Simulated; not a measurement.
Take Co in the hcp (Mg type) structure (space group P6_3/mmc, No. 194; a = 2.4573 Å, c = 3.9686 Å; ferromagnetic) as the base.

Structures relaxed with PBEsol (PAW; 420 eV plane waves; scalar-relativistic without spin-orbit coupling).

Base:

Simulated powder pattern, Cu Kα1, λ = 1.54056 Å (kinematic, ideal powder, no thermal factors, no anomalous dispersion; the 14 strongest lines at most, above 2 %, up to 2θ = 90°):

| 2θ (°) | I/Imax (%) | hkl |
|---|---|---|
| 42.44 | 25 | (100) |
| 45.68 | 27 | (002) |
| 48.50 | 100 | (101) |
| 64.11 | 13 | (102) |
| 77.65 | 14 | (110) |
| 86.57 | 16 | (103) |

After one change:

Simulated powder pattern, Cu Kα1, λ = 1.54056 Å (kinematic, ideal powder, no thermal factors, no anomalous dispersion; the 14 strongest lines at most, above 2 %, up to 2θ = 90°):

```csv
2θ (°),I/Imax (%)
42.62,25
45.87,27
48.71,100
64.40,13
78.02,14
86.99,16
```

**Question.** Which change produced these results?
A) pressure 0.7 GPa
B) pressure 3 GPa
C) pressure 10 GPa
D) pressure 1.5 GPa

**Answer.** B, pressure 3 GPa. Its volume per atom is 10.25 Å³ against 10.38 Å³, and its space group is P6_3/mmc (No. 194).

The magnetic state is the one reached from the starting moments; the real material's order can differ, and small cells can't hold many antiferromagnetic ones. Load acts through the strain it causes; cell and atoms are relaxed under it. Whether these cells are dynamically stable was not tested. No other phases were tried under pressure. The base started in P-3m1 and relaxed to P6_3/mmc at this level.
